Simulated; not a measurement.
The structure below was relaxed with the program, PBE, PAW, cutoff 420 eV, no spin-orbit coupling, at pressure 0.9 GPa.

```
CdSe
1.0
    0.00000     3.07844     3.07844
    3.07844     0.00000     3.07844
    3.07844     3.07844     0.00000
Cd Se
1 1
Direct
  0.00000   0.00000   0.00000
  0.25000   0.25000   0.25000
```

**Question.** Find the space group and the Wyckoff positions.

**Answer.** Space group F-43m (No. 216); a = b = c = 6.1569 Å, α = β = γ = 90.00°

| atom | site | symmetry | x | y | z |
|---|---|---|---|---|---|
| Cd | 4a | -43m | 0.0000 | 0.0000 | 0.0000 |
| Se | 4c | -43m | 0.2500 | 0.2500 | 0.2500 |

(With the axes turned by 90° or the origin moved, the same crystal can also be written with Se on 4d.)

**Question.** Describe the coordination.

**Answer.** The crystal has 8 atoms in its conventional cell. Cell: a = b = c = 6.157 Å, α = β = γ = 90.00°. Cd is surrounded by 4 Se at 2.666 Å (tetrahedral). Se is coordinated by 4 Cd at 2.666 Å (tetrahedral). (Neighbours: up to the widest gap in distance over summed covalent radii, below 1.35, at either atom; cation-cation and far metal-metal contacts left out.)

Load acts through the strain it causes; cell and atoms are relaxed under it. Whether these cells are dynamically stable was not tested. The cell was made from CdSe in the zinc blende structure (space group F-43m, No. 216) by this change: pressure 0.9 GPa.
